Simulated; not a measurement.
```
CELL_PARAMETERS angstrom
      4.42790     0.00000     0.00000
      0.00000     6.25722     0.00000
      0.00000     0.00000    32.88400
ATOMIC_POSITIONS crystal
  Hg 0.00000 0.00620 0.00237
  Se 0.50000 0.25488 0.00183
  Hg 0.50000 0.50934 0.06882
  Se 0.00000 0.75793 0.06947
  Hg 0.00000 0.00905 0.13688
  Se 0.50000 0.25854 0.13622
  Hg 0.50000 0.50691 0.20380
  Se 0.00000 0.75718 0.20380
  Hg 0.00000 0.00905 0.27073
  Se 0.50000 0.25854 0.27139
  Hg 0.50000 0.50934 0.33879
  Se 0.00000 0.75793 0.33814
  Hg 0.00000 0.00620 0.40524
  Se 0.50000 0.25488 0.40578
  Hg 0.50000 0.47683 0.47581
  Te 0.00000 0.75627 0.47773
  Hg 0.00000 0.97776 0.55311
  Te 0.50000 0.25670 0.55228
  Hg 0.50000 0.47824 0.62775
  Te 0.00000 0.75654 0.62857
  Hg 0.00000 0.98079 0.70380
  Te 0.50000 0.25855 0.70380
  Hg 0.50000 0.47824 0.77986
  Te 0.00000 0.75654 0.77903
  Hg 0.00000 0.97776 0.85449
  Te 0.50000 0.25670 0.85533
  Hg 0.50000 0.47683 0.93180
  Te 0.00000 0.75627 0.92987
```

Values marked by level come from PBE (plane waves to 420 eV, PAW); HSE06 (plane waves to 420 eV, PAW); HSE06 with spin-orbit coupling (plane waves to 420 eV, PAW). Geometries and values that name no level are of the first. Values not marked SOC have no spin–orbit coupling. Its k-point mesh 7×5×1, Fermi–Dirac width 0.01 eV. HSE06 ran on meshes of its own (4×3×1, 5×3×5, 5×3×4); its edges and gaps are taken over the mesh and over extra points off it, mostly where PBE has its edges.

Q: This cell holds two materials in layers. Name them, and give its gap and band alignment.

A: A (110) superlattice of 7 layers of HgSe and 7 of HgTe (both in the zinc blende type), in-plane lattice that of HgSe; the cell holds Hg14Se7Te7. Offsets are the edge of HgTe less that of HgSe.
- PBE gap of the superlattice over the mesh and listed points off it = under 0.05 eV
- HSE06 gap of the superlattice over the mesh and listed points off it = under 0.05 eV
- HSE06+SOC gap of the superlattice over the mesh and listed points off it = 0.12 eV (an upper bound: with bands this close, the true edges can lie between the sampled points, and the gap may be smaller or closed)
- valence offset with the HSE06 line-up = +0.47 eV
